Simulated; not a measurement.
## Exchange in CoPt (P4/mmm, 2 atoms a cell, 13.4 Å³ an atom, 3 GPa at this level, PBE in place of PBEsol)

All values below come from PBE (plane waves, PAW).

Cell vectors (Å): (2.678, 0.000, 0.000); (0.000, 2.678, 0.000); (0.000, 0.000, 3.725).

Couplings at constrained moments on a 14×14×10 mesh. Fermi-Dirac width 0.1 eV. Tables hold the largest couplings alone.

Convention: E = −Σ J_ij e_i·e_j over ordered pairs i ≠ j of unit vectors, so each pair counts twice and J > 0 favours parallel moments.

Imposed reference state: ferromagnetic, moments Co1 1.92, Pt2 0.41 μB.

```
site  partner  distance (Å)  neighbours  J (meV)
----  -------  ------------  ----------  -------
Co1       Pt2          2.66           8     9.39
Co1       Co1          2.68           4     15.7
Pt2       Pt2          2.68           4     2.13
Co1       Co1          3.73           2    -4.41
Pt2       Pt2          3.73           2    -0.41
Co1       Co1          3.79           4    -3.18
Co1       Co1          4.59           8     3.91
Co1       Pt2          4.63          16     1.53
Co1       Co1          5.31           8    -5.74
Pt2       Pt2          5.36           4    -1.10
Co1       Co1          5.99           8    -0.45
Co1       Co1          7.45           2     0.74
Co1       Pt2          7.97           8    -0.40
Co1       Co1          8.03           4    -0.69
```

Task: What follows for the magnetic order?

Result: The imposed order is stable against small rotations, though it was not shown to be the lowest; its couplings give 660 K (Tyablikov) and 900 K (mean field) for classical moments.
